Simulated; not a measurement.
```
Mn3N2
1.0
   -1.40178     1.39575     5.92039
    1.40178    -1.39575     5.92039
    1.40178     1.39575    -5.92039
Mn N
3 2
Direct
  0.67871   0.67871   0.00000
  0.32129   0.32129   0.00000
  0.00000   0.00000   0.00000
  0.84324   0.84324   0.00000
  0.15676   0.15676   0.00000
```

Spin-polarised, with starting moments of sign Mn+ Mn+ Mn+ N0 N0.

All numbers come from DFT with PBEsol, PAW potentials and a 420 eV plane-wave cutoff, spin-orbit coupling left out. Settings: 16×16×16 k-points, 0.05 eV Fermi–Dirac smearing.

**Question.** Predict the band gap.

**Answer.** Zero.

**Question.** What is the computed largest site moment?

**Answer.** 2.30 μB.

The magnetic state is the one reached from the starting moments; the real material's order can differ, and small cells can't hold many antiferromagnetic ones. Load acts through the strain it causes; cell and atoms are relaxed under it. Beyond what the load breaks, stability against distortions was not tested. The cell was made from Mn₃N₂ (space group I4/mmm, No. 139; ferromagnetic; a cell from a computed database, its experimental status unchecked) by this change: uniaxial stress, 1 GPa tension along x.
